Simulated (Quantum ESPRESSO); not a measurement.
**Convergence study of the k-point mesh for HfO2 (I4mm, 3 atoms in the cell)**

```
HfO2
1.0
    1.79066    -1.79066     2.53238
    1.79066     1.79066     2.53238
   -1.79066    -1.79066     2.53238
Hf O
1 2
Cartesian
  0.03535  -0.03535   0.00000
  0.00000  -1.79066   1.26619
  0.00000  -5.37199   3.79857
```

Computed with PBE, SSSP 1.1.2 efficiency (PBE) pseudopotentials (plane waves; Quantum ESPRESSO).

Base settings: ecutwfc = 60 Ry; ecutrho = 480 Ry; occupations = smearing; smearing = fermi-dirac; degauss = 0.00147 Ry; potentials = {Hf: Hf-sp.oncvpsp.upf, O: O.pbe-n-kjpaw_psl.0.1.UPF}; K_POINTS = automatic 4 4 4 0 0 0; conv_thr = 1e-10 Ry; mixing_beta = 0.4.

Only quantities that move along the ladder and can be compared are tabulated.

The count of work is k-points × plane waves × bands × iterations; it is no time. 

The starting cell has typed, rounded lattice constants, without a prior relaxation at this level. Its lattice was rescaled by up to half a per cent. One atom was moved a little off its site on purpose. Spin-orbit coupling is off. In the base run, with a pressure of about 3 GPa the cell is away from its equilibrium volume at this level.

```csv
K_POINTS,free energy less the last step's (meV/atom),pressure (GPa),largest difference of a force vector from the last step's (eV/Å),gap on the mesh (eV),count of work / last
automatic 2 2 2 0 0 0,171.42,7.16,0.329,3.634,0.0024
automatic 3 3 3 0 0 0,3.11,3.09,0.022,4.534,0.0044
automatic 4 4 4 0 0 0,0.25,3.11,0.002,3.822,0.0085
automatic 5 5 5 0 0 0,-0.01,3.11,0.000,4.113,0.013
automatic 6 6 6 0 0 0,0.01,3.11,0.000,3.823,0.023
automatic 7 7 7 0 0 0,-0.01,3.11,0.000,4.004,0.033
automatic 8 8 8 0 0 0,-0.01,3.11,0.000,3.823,0.048
automatic 9 9 9 0 0 0,0.00,3.11,0.000,3.936,0.064
automatic 11 11 11 0 0 0,0.00,3.11,0.000,3.898,0.11
automatic 13 13 13 0 0 0,0.00,3.11,0.000,3.876,0.17
automatic 16 16 16 0 0 0,-0.01,3.11,0.000,3.823,0.32
automatic 20 20 20 0 0 0,0.00,3.11,0.000,3.823,0.59
automatic 24 24 24 0 0 0,0.00,3.11,0.000,3.823,1.0
```

Coarsest K_POINTS that holds the free energy within 1 meV/atom of the last step, with all finer ones: automatic 4 4 4 0 0 0, at 0.0085 of the last step's count of work; the step before is off by 3.1 meV/atom.

Coarsest K_POINTS that holds the pressure within 0.05 GPa of the last step, with all finer ones: automatic 3 3 3 0 0 0, at 0.0044 of the last step's count of work; the step before is off by 4.1 GPa.

Coarsest K_POINTS that holds the forces within 0.005 eV/Å of the last step, with all finer ones: automatic 4 4 4 0 0 0, at 0.0085 of the last step's count of work; the step before is off by 0.022 eV/Å.

The gap on the mesh jumps up and down from mesh to mesh; it is no smooth measure of convergence.
